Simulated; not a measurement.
Data:

End structure of monolayer 1H WTe2 (a metastable form) under -4 % biaxial strain:

```
CELL_PARAMETERS angstrom
      3.41621     0.00000     0.00000
     -1.70811     2.95853     0.00000
      0.00000     0.00000    23.00000
ATOMIC_POSITIONS crystal
  W  0.33333 0.66667 0.50000
  Te 0.66667 0.33333 0.58141
  Te 0.66667 0.33333 0.41859
```

Set-up: 3 atoms; mesh 6x6x1; 0.025 eV smearing; dipole correction on; single point; on the structure that PBE left under its start's symmetry; no spin, no spin-orbit, no U.

Task: What is the computed highest filled level below the top vacuum level (HSE06, at the PBE geometry)?

Result: 4.86 eV

Task: What gap of the slab on its k-mesh does HSE06, at the PBE geometry give?

Result: 1.63 eV
